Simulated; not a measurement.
## (B,Al)N: Al$_{11}$B$_{5}$N$_{16}$

A 32-atom cell of (B,Al)N started in the wurtzite structure, site fractions B 0.312, Al 0.688, short-range order +0.03 in the first shell of the mixed sites (0 is random, a negative value favours unlike neighbours), space group P1 at the end.

Values marked by level come from PBE (plane waves to 420 eV, PAW); HSE06 (plane waves to 420 eV, PAW). Geometries and values that name no level are of the first. Spin–orbit coupling is left out; PBE gaps are too small against experiment. Its k-point mesh 4×4×2, Fermi–Dirac width 0.01 eV. HSE06 ran on meshes of its own (3×3×2); its edges and gaps are taken over the mesh and over extra points off it, mostly where PBE has its edges.

The volume per atom comes out as 9.63 Å³ and the Al–N bonds is 1.900 Å on average, from 1.804 to 2.110 (44). The B–N bonds is 1.545 Å on average, from 1.427 to 1.785 (16). The check of the structure type is not passed: over a tenth of the atoms count other neighbours than the ideal type within 1.2 times their shortest bond (scaled by covalent radii), so no mixing enthalpy is given, the PBE gap over the mesh and listed points off it is 3.36 eV and the HSE06 gap (3×3×2 mesh) is 4.61 eV.

```
CELL_PARAMETERS angstrom
      6.08264    -0.07815     0.04699
     -3.10793     5.35353    -0.05857
      0.07345    -0.06026     9.53301
ATOMIC_POSITIONS crystal
  Al 0.17264 0.34243 0.00901
  Al 0.17783 0.32806 0.48443
  Al 0.15178 0.83054 0.01150
  Al 0.17775 0.82576 0.48075
  B  0.62936 0.30097 0.00928
  B  0.63951 0.26239 0.50348
  Al 0.65852 0.81800 0.00661
  Al 0.67770 0.84168 0.49641
  B  0.37034 0.13282 0.25403
  Al 0.32800 0.15629 0.74441
  B  0.38567 0.62510 0.26895
  Al 0.32858 0.66061 0.74983
  Al 0.83104 0.19938 0.24491
  Al 0.82927 0.16352 0.75169
  B  0.87964 0.79440 0.27064
  Al 0.82260 0.64413 0.74570
  N  0.18034 0.40915 0.20180
  N  0.16755 0.32582 0.68321
  N  0.13007 0.92022 0.19841
  N  0.16309 0.82071 0.67955
  N  0.60066 0.26958 0.16922
  N  0.65746 0.31496 0.65999
  N  0.65788 0.80863 0.20736
  N  0.67000 0.82717 0.69118
  N  0.38957 0.17789 0.42281
  N  0.35109 0.17426 0.93963
  N  0.35046 0.66166 0.42260
  N  0.32484 0.67070 0.94435
  N  0.81830 0.18747 0.44298
  N  0.81383 0.17073 0.95267
  N  0.86183 0.71904 0.41408
  N  0.80282 0.61594 0.94654
```
